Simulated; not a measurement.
Take K₂Sn₂O₃ (space group R-3m, No. 166; a = 6.022 Å, c = 14.089 Å (hexagonal axes)) as the base.

Levels (PAW): PBEsol (420 eV, no SOC); r2SCAN (500 eV, no spin-orbit coupling); HSE06 (420 eV, spin-orbit coupling left out).

At the geometry relaxed with PBEsol, these levels gave the following band gaps, in shuffled order: (a) 1.70 eV, (b) 1.32 eV, (c) 0.98 eV.

Q: Match each gap to its level.

A: (a) HSE06; (b) r2SCAN; (c) PBEsol.

Single points use the geometry relaxed with PBEsol. Stability against distortions was not tested.
